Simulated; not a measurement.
System: tetragonal perovskite PbTiO3. Method: LDA (PAW).

Numerical settings: plane-wave cutoff 520 eV, 10×10×8 k mesh (along the axes of the cell as run), Fermi–Dirac smearing 0.01 eV, no spin polarisation, scalar-relativistic PAW data made under PBE.

The cell is scaled about its equilibrium volume:

Shape and atoms are relaxed at each volume.

| V (Å³/atom) | P (GPa) | direct gap at Γ (eV) | smallest gap on the k mesh (eV) | c (Å) |
|---|---|---|---|---|
| 11.568 | 5.29 | 3.031 | 1.487 | 3.928 |
| 11.809 | 2.23 | 3.113 | 1.524 | 3.984 |
| 12.050 | -0.01 | 3.133 | 1.561 | 4.055 |
| 12.291 | -1.43 | 3.149 | 1.598 | 4.146 |
| 12.532 | -2.08 | 3.166 | 1.633 | 4.261 |

The fundamental gap (1.56 eV at the equilibrium volume, with added k points) lies elsewhere than Γ–Γ.

Spin–orbit coupling is not included; with these elements it can move the gap by several tenths of an eV or more.

The program is a quantum-chemistry and plane-wave code.
